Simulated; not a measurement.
Structure of molten Ge-Sb-Te (Ge8Sb16Te32) (periodic cell): The frame is taken from the liquid, at a set temperature of 1100 K (mean kinetic temperature of the stretch 1017 K), run with the CHGNet potential and a short-range wall. The volume is set by the preparation, not predicted. It is a model cell: composition and starting density were chosen by hand, and all elements were melted together. Levels lie close to the Fermi energy in this frame, and no moments were tried. The stretch lasted under a few ps.

```xyz
56
Lattice="12.3431 0.0000 0.0000 0.0000 12.3431 0.0000 0.0000 0.0000 12.3431" Properties=species:S:1:pos:R:3 pbc="T T T"
Ge     7.0313     4.8595     4.4727
Ge     7.8537    12.2276    12.1020
Ge     6.7326     7.5851     3.8684
Ge    10.1489     6.1538     4.3494
Ge     8.9348     7.4172     6.1846
Ge     4.2710     3.0077     5.5781
Ge    12.0566    11.1474     1.7877
Ge     3.0546     5.1081     5.5381
Sb     5.9482     5.1962     6.9314
Sb    10.8164     1.1425     7.0675
Sb    12.2244     7.2952    11.6649
Sb     6.4380     9.0509     9.3229
Sb     8.8745     5.5256    11.9170
Sb     5.4966    11.6506     7.3259
Sb     8.5990     7.2891     1.9568
Sb     7.5582     0.8021     3.7476
Sb    11.9871     3.4853    10.0278
Sb     0.8541     1.6150     2.5579
Sb     2.7603     9.5030     1.3098
Sb     3.7490    11.7233    10.8852
Sb     9.6943     8.2406    10.3120
Sb     2.1138     0.2748     4.7180
Sb    11.4631     8.1602     5.9380
Sb     3.7110     5.2547     8.6982
Te     9.4441     9.8033     0.6731
Te     1.2850     2.7292     6.4428
Te     4.6468     7.3139     5.6881
Te     5.5804     3.8682    10.1865
Te     5.4531    10.2006     0.7117
Te     4.5001     4.0394     2.9102
Te     7.4471    11.6582     9.6736
Te     1.7497     9.5530     4.2443
Te     6.3518     6.5399    11.2970
Te     4.4246     7.6783     2.1241
Te     8.0161    10.0381     4.3358
Te    11.4856     4.5801     0.5712
Te     0.1081    10.0150    11.5274
Te     8.1959     3.5992     2.5090
Te    10.5873     3.3649     5.2037
Te     3.5179     9.9538     9.0363
Te     2.4958     1.3146     0.1987
Te     0.0496     7.5456     3.3523
Te     5.9701     1.6358    12.2667
Te     3.5870     1.2251     8.2400
Te    10.3555     6.1196     8.1192
Te     5.4297    11.4936     4.2749
Te     1.4475     4.7842     2.9341
Te     6.7107     2.6058     6.5005
Te    10.4027    11.9247     4.2491
Te     2.4217     6.3023    12.1155
Te     9.6500     2.9537     8.9566
Te     8.8092     9.8937     7.7710
Te    10.3812     1.2254     0.8276
Te    11.7181     0.5542    10.4492
Te     1.8067     6.8786     7.6085
Te     0.5256    10.7112     6.7430
```

Computed with PBE-D3(BJ), scalar-relativistic without spin-orbit coupling, PAW (unnamed code default set, large-core Te) (plane waves to 420 eV). Sampling: one k-point at (1/4, 1/4, 1/4); Fermi-Dirac width 0.1 eV; no spin polarisation. One k-point is coarse where levels lie close to the Fermi energy, as here: forces can move by some tenths of an eV/Å on a denser mesh.

**Question.** What static pressure (without the ions' kinetic part) does the frame have on this sampling and cutoff?

**Answer.** 0.77 GPa

**Question.** List the forces that the calculation returns.

**Answer.** 
```
atom     Fx     Fy     Fz
----  -----  -----  -----
Ge1   -0.06   0.45  -0.83
Ge2    0.69   0.05   1.91
Ge3   -0.54  -0.17   0.48
Ge4   -0.64  -1.05  -1.01
Ge5   -1.23   0.13   0.36
Ge6   -0.19  -1.34  -0.61
Ge7   -0.67   0.42   0.07
Ge8   -1.40   1.07  -0.53
Sb9    0.40   1.66   1.43
Sb10   0.47  -0.63  -0.13
Sb11   0.06  -1.32   0.21
Sb12  -0.07  -1.00   0.36
Sb13   0.40   0.10   0.14
Sb14  -0.28   0.20  -0.47
Sb15   0.79  -0.10  -0.59
Sb16   1.21   1.00  -0.24
Sb17   1.63   0.13   0.80
Sb18  -0.07   0.35  -0.56
Sb19  -1.58   1.41  -0.77
Sb20   0.91   1.55   0.98
Sb21  -0.29  -0.48  -0.24
Sb22   0.49  -0.10   0.48
Sb23   0.64   0.40   1.27
Sb24  -0.82  -0.12   0.51
Te25  -0.31  -0.51   0.49
Te26  -1.06  -0.26   0.13
Te27  -0.22   1.52  -0.45
Te28   0.97  -0.67   1.35
Te29   0.40   0.35  -0.22
Te30   0.24   0.05   0.52
Te31   0.07   0.77  -0.78
Te32   1.24   1.49   0.06
Te33  -1.33  -0.14  -0.37
Te34   1.69  -2.30   0.58
Te35   0.12  -0.57  -0.31
Te36   0.43  -0.47  -0.18
Te37   0.67   1.24  -0.30
Te38   0.36  -0.19  -0.40
Te39   0.53   0.30  -0.53
Te40  -0.44  -2.18  -1.96
Te41  -0.79   0.59   0.83
Te42  -0.36  -0.63  -1.22
Te43  -0.34   0.68   0.15
Te44  -0.03   0.26   0.37
Te45  -0.11   0.15   0.37
Te46  -1.74  -0.45   0.36
Te47   0.46  -0.34   0.25
Te48   1.54  -2.55  -0.43
Te49  -0.04   0.23   0.30
Te50   0.38   0.28  -0.32
Te51  -1.86   0.14  -0.12
Te52   0.63  -0.14  -0.74
Te53   0.10  -0.73  -0.37
Te54  -0.01   0.54   0.21
Te55  -0.89   0.49  -0.41
Te56  -0.15   0.46   0.10
```
(forces in eV/Å)
